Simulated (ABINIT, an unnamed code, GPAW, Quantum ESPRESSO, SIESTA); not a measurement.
One structure in several programs: MgSiSb2 (I-42d, 8 atoms in the cell)

Self-consistent single point.

```
MgSiSb2
1.0
   -3.22220     3.22220     5.97161
    3.22220    -3.22220     5.97161
    3.22220     3.22220    -5.97161
Mg Si Sb
2 2 4
Direct
  0.00000   0.00000   0.00000
  0.75000   0.25000   0.50000
  0.50000   0.50000   0.00000
  0.25000   0.75000   0.50000
  0.87500   0.40492   0.02992
  0.59508   0.62500   0.47008
  0.37500   0.84508   0.97008
  0.15492   0.12500   0.52992
```

All programs got the same cell, k-point mesh and kind of occupations (some realise fixed ones as a very narrow smearing) (in the unnamed code's words: kpoints.mp_grid.grid = 3 3 3; scf.occupations.method = fixed); potentials, basis and cutoffs are each program's usual ones.

```csv
code,model,pressure (GPa),largest force (eV/Å),gap on the mesh (eV),k-points,cutoff
SIESTA,"GGA PBEsol, numerical atomic orbitals DZP, PseudoDojo PBEsol standard norm-conserving potentials (rewritten from UPF to PSML)",-1.46,0.215,0.732,14,grid 350 Ry
ABINIT,"PBEsol, norm-conserving pseudopotentials (PseudoDojo nc-sr-04 PBEsol standard)",-1.73,0.115,0.748,6,84 Ry
Quantum ESPRESSO,"PBEsol, GBRV 1.5 ultrasoft (PBESOL) pseudopotentials",-1.73,0.108,0.760,6,40 Ry
GPAW,"PBEsol, GPAW PAW datasets PBEsol (made by gpaw-setup)",-1.81,0.119,0.763,6,850 eV
unnamed code,"PBEsol, PAW files made with PBE",-1.72,0.113,0.762,6,30.9 Ry
```

Gaps are read on the mesh.

The spread over the programs that give each value: pressure within 0.35 GPa; largest force within 0.107 eV/Å; gap on the mesh within 0.031 eV.

The starting cell comes from a database of computed structures (which also holds hypothetical and non-ambient phases and stackings), without a prior relaxation at this level. On the unnamed code's run: Spin-orbit coupling is off.

Why do the programs differ, and what cannot be compared?

Differences of this kind can come from the potentials, where these differ, and from what each basis and cutoff leave unconverged. The zero of total energies and Fermi levels follows the potentials and each program's conventions, so they are not compared here. SIESTA uses small atom-centred bases, whose incompleteness enters pressures, forces and empty levels differently from a plane-wave cutoff. The unnamed code's pressure is given at a fixed set of plane waves, as the other plane-wave codes print theirs. The programs reduce the same mesh by symmetry to different extents, which changes the work and not the result. In the force vectors, SIESTA lies 0.101 eV/Å from the median of the plane-wave programs.

Left out of this page: CP2K (unsound by tests on forces, stress, charge or solver warnings); FLEUR (stopped by limits of time or memory).

The unnamed code is a program for electronic structure.

Keys are those of the unnamed code.
